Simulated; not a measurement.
# What H interstitial (started 1.79 Å from the nearest host atom), symmetric start does to P

Start from a 16-atom supercell of P in the black-P type structure (space group Cmce, No. 64; a = 3.3499 Å, b = 9.8982 Å, c = 3.8267 Å; layered, stacked along the Cartesian y axis) at its relaxed geometry.

Now apply this change: a neutral H interstitial (started 1.79 Å from the nearest host atom), symmetric start, atoms relaxed at fixed cell.

The values are results of PBEsol-D3(BJ), PAW, 420 eV (without spin-orbit coupling), not measurements. k-mesh 6×6×6 (Γ-centred); smearing 0.05 eV (Fermi–Dirac).

```csv
quantity,base,changed,shift
pressure,0.0 GPa,0.5 GPa,+0.5 GPa
final site of the added atom,–,1 P at 1.46 Å,–
```

Final structure:

```xyz
17
Lattice="1.6750 -4.9491 -3.8267 6.6998 0.0000 0.0000 -1.6750 -4.9491 3.8267" Properties=species:S:1:pos:R:3 pbc="T T T"
P      1.6864    -3.7492     0.2725
P      3.2960    -8.7864     0.0858
P      5.0123    -3.7925     0.2496
P      0.0374    -8.8200     0.0884
P      3.3482    -1.1073    -0.2165
P      5.0410    -5.9688    -0.2126
P      6.6887    -1.1267    -0.2269
P      1.6562    -5.9195    -0.2028
P      3.3355    -3.7833    -2.2083
P      3.3561    -3.8594     1.7551
P      6.6987    -3.7282    -2.2727
P     -0.0054    -3.9330     1.7250
P      3.3512    -5.9731    -1.6866
P      3.3410    -6.0701     2.0990
P      6.6970    -5.9167    -1.7207
P     -0.0024    -6.2305     2.1482
H     -0.0789    -2.4830     1.9179
```

Cost of the whole job for the changed cell (relaxation, final SCF and bands): roughly 10 core-minutes.

In so small a cell the defect repeats every few ångströms: this is an ordered compound, not a dilute defect. The defect started on the symmetric site and kept its symmetry, so it may sit on a saddle. All final runs are without spin polarisation. The defect cell is not spin-polarised.
